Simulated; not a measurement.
Step 31 of a relaxation of a melt-quenched model of amorphous selenium (Se84). It is a model cell: composition and starting density were chosen by hand, and all elements were melted together.

```xyz
84
Lattice="13.4660 0.0000 0.0000 0.0000 13.4660 0.0000 0.0000 0.0000 13.4660" Properties=species:S:1:pos:R:3 pbc="T T T"
Se     9.5285     8.9059     5.3548
Se    12.1872     4.3178    10.5777
Se    12.4178     7.2722     0.7753
Se     1.1668     7.3690    10.6339
Se     7.4933    10.6485     9.4398
Se     1.6171     3.8734     5.2514
Se     0.8920     8.4522     1.9810
Se     7.4935    -0.2017     5.6426
Se    11.1917     2.7282     4.7298
Se     6.2411     9.3057     2.0321
Se     4.0744     0.6092     0.8304
Se     0.2273    -0.4421     0.5565
Se    10.4835     4.8294    12.2340
Se    11.8200    11.5314     4.1302
Se     8.8771     1.6848    10.9400
Se    13.5306     9.2398     9.7922
Se     8.2787    10.5956     2.1182
Se     0.9363     2.2366     8.2858
Se    11.1077    12.1951     1.9142
Se     1.5705    10.4031    12.9261
Se     1.2777    12.6676     2.5930
Se     6.8562     5.7416     6.8302
Se     3.7201     3.9366     0.8329
Se     7.9404     3.4912     9.9022
Se     5.0160     5.9855    11.5666
Se    10.8925     2.4651     2.4150
Se     0.9103     8.7399     6.2359
Se     2.3852     2.8709    10.0847
Se     4.1349     9.5186    10.0325
Se     0.1883     6.7884     3.6106
Se    12.2672    12.5214     8.8004
Se     7.0319     7.2869     8.7192
Se     3.1179    12.0107    11.3799
Se    12.7703     1.0189     5.3414
Se     9.5122     8.9206    12.4741
Se     9.5547     0.4861     2.2604
Se     5.5895    10.6198     7.8785
Se     0.9766    13.3315     8.2288
Se     1.8031     5.0781    -0.0378
Se     7.2913     6.1291     2.7646
Se     7.8665     5.1105     0.6617
Se     4.2431     0.4554     4.0451
Se     5.6777     4.6497     3.6546
Se     9.0049     6.7416     9.8806
Se     1.6228    10.0635     8.1160
Se     4.9682     0.0326    10.2841
Se    13.2064     2.5211    11.7150
Se     6.9613     2.0795     6.2608
Se    12.8538     5.3903     6.1491
Se     2.7754     8.5338    12.1491
Se    13.6399     3.4639     0.3828
Se     6.2225     8.9992     6.2468
Se     5.2853    12.1493     0.3217
Se     4.8885     3.7463    12.1750
Se     4.5742     2.9290     9.0443
Se     3.9860     2.9284     5.5125
Se     2.2872     0.4714    12.5670
Se     6.5283    -0.2509     3.4768
Se    10.6767     8.9733     7.4124
Se     9.9155     8.9826     1.4792
Se     4.6714     6.6590     6.7570
Se     1.0898     1.2909     3.7927
Se     8.5376    13.7280     8.3800
Se    11.4782     9.1779     3.9869
Se    10.5588     1.7080     8.1038
Se     6.0439     9.3388    11.4548
Se     9.8592     2.7426    13.0170
Se     6.5442    13.3930    12.0861
Se     1.8384     5.0087     3.1491
Se     8.5233    11.3094    12.0685
Se     3.7842    13.0849     6.1900
Se     7.6508     3.5059     4.5162
Se     9.4909     3.7569     7.9405
Se     4.8193     9.9306     3.9870
Se     2.8224    10.9770     5.6454
Se    11.7764     7.9668    12.1036
Se     3.5539     4.4854     7.4184
Se     9.4023    11.5025     8.1133
Se    12.2289    11.8114    11.1281
Se    10.6469     6.6755     8.1120
Se     0.9549     6.6159     7.3827
Se    10.4384    -0.7027    12.3267
Se     3.5003     8.1449     3.3266
Se     7.1665     6.7271    12.5361
```

Method: PBE-D3(BJ), scalar-relativistic without spin-orbit coupling, PAW (unnamed code default set, large-core Se) (plane waves to 420 eV). Sampling: the zone centre alone; Fermi-Dirac width 0.05 eV; no spin polarisation.

Problem. Predict the force on each atom.

Solution. 
| atom | Fx | Fy | Fz |
|---|---|---|---|
| Se1 | 0.05 | 0.02 | -0.04 |
| Se2 | -0.01 | 0.01 | 0.03 |
| Se3 | 0.05 | 0.01 | -0.04 |
| Se4 | -0.01 | -0.04 | 0.04 |
| Se5 | 0.05 | -0.01 | 0.04 |
| Se6 | -0.02 | 0.02 | -0.09 |
| Se7 | 0.00 | -0.05 | 0.00 |
| Se8 | -0.12 | -0.02 | -0.27 |
| Se9 | -0.04 | 0.02 | 0.00 |
| Se10 | 0.22 | 0.07 | -0.11 |
| Se11 | -0.01 | 0.00 | -0.08 |
| Se12 | 0.10 | -0.03 | 0.08 |
| Se13 | 0.07 | 0.06 | -0.06 |
| Se14 | 0.08 | -0.02 | 0.02 |
| Se15 | 0.03 | -0.07 | 0.09 |
| Se16 | 0.06 | 0.03 | -0.01 |
| Se17 | -0.22 | -0.16 | -0.04 |
| Se18 | 0.01 | 0.15 | 0.07 |
| Se19 | 0.02 | -0.01 | 0.01 |
| Se20 | 0.03 | 0.02 | 0.00 |
| Se21 | -0.03 | -0.03 | -0.11 |
| Se22 | 0.05 | 0.08 | 0.06 |
| Se23 | 0.06 | 0.13 | -0.18 |
| Se24 | -0.01 | 0.04 | -0.10 |
| Se25 | 0.03 | -0.09 | -0.02 |
| Se26 | 0.05 | -0.06 | -0.06 |
| Se27 | 0.06 | -0.01 | 0.06 |
| Se28 | 0.00 | 0.02 | -0.04 |
| Se29 | 0.05 | 0.05 | -0.04 |
| Se30 | 0.08 | -0.03 | 0.04 |
| Se31 | -0.01 | -0.01 | 0.03 |
| Se32 | 0.04 | 0.05 | -0.02 |
| Se33 | -0.07 | -0.09 | 0.01 |
| Se34 | 0.03 | -0.04 | 0.01 |
| Se35 | -0.07 | 0.02 | 0.12 |
| Se36 | 0.01 | 0.14 | 0.01 |
| Se37 | -0.07 | -0.03 | -0.05 |
| Se38 | -0.01 | -0.14 | 0.02 |
| Se39 | 0.17 | 0.09 | -0.01 |
| Se40 | 0.09 | 0.01 | -0.16 |
| Se41 | -0.11 | 0.14 | 0.06 |
| Se42 | -0.12 | -0.02 | 0.03 |
| Se43 | -0.07 | -0.06 | 0.01 |
| Se44 | 0.00 | -0.01 | -0.10 |
| Se45 | -0.06 | -0.07 | -0.02 |
| Se46 | 0.08 | 0.04 | 0.00 |
| Se47 | -0.01 | 0.01 | -0.02 |
| Se48 | 0.11 | 0.14 | -0.15 |
| Se49 | 0.05 | -0.08 | 0.00 |
| Se50 | -0.09 | -0.03 | -0.02 |
| Se51 | -0.10 | -0.15 | 0.07 |
| Se52 | 0.02 | -0.01 | 0.03 |
| Se53 | -0.04 | 0.10 | -0.01 |
| Se54 | -0.12 | 0.07 | 0.17 |
| Se55 | 0.00 | -0.09 | -0.01 |
| Se56 | -0.02 | 0.08 | 0.08 |
| Se57 | 0.00 | -0.03 | 0.10 |
| Se58 | 0.16 | 0.04 | 0.18 |
| Se59 | 0.04 | -0.02 | 0.06 |
| Se60 | 0.00 | 0.03 | 0.01 |
| Se61 | -0.02 | -0.01 | 0.01 |
| Se62 | -0.03 | 0.03 | -0.01 |
| Se63 | 0.05 | -0.02 | 0.03 |
| Se64 | -0.17 | -0.03 | 0.03 |
| Se65 | -0.04 | 0.00 | -0.02 |
| Se66 | 0.04 | 0.01 | 0.02 |
| Se67 | -0.08 | -0.06 | 0.00 |
| Se68 | -0.03 | -0.07 | 0.01 |
| Se69 | -0.12 | 0.01 | 0.09 |
| Se70 | -0.02 | -0.01 | 0.04 |
| Se71 | 0.01 | -0.01 | -0.05 |
| Se72 | -0.05 | -0.18 | 0.14 |
| Se73 | 0.01 | 0.01 | 0.05 |
| Se74 | -0.18 | -0.15 | 0.07 |
| Se75 | 0.05 | -0.02 | -0.05 |
| Se76 | 0.11 | 0.01 | 0.03 |
| Se77 | -0.02 | -0.02 | -0.17 |
| Se78 | -0.05 | 0.05 | -0.01 |
| Se79 | 0.01 | -0.05 | -0.07 |
| Se80 | 0.01 | 0.03 | 0.05 |
| Se81 | -0.07 | 0.09 | -0.02 |
| Se82 | 0.00 | 0.09 | 0.01 |
| Se83 | 0.10 | 0.21 | 0.04 |
| Se84 | -0.03 | -0.08 | 0.06 |
(forces in eV/Å)
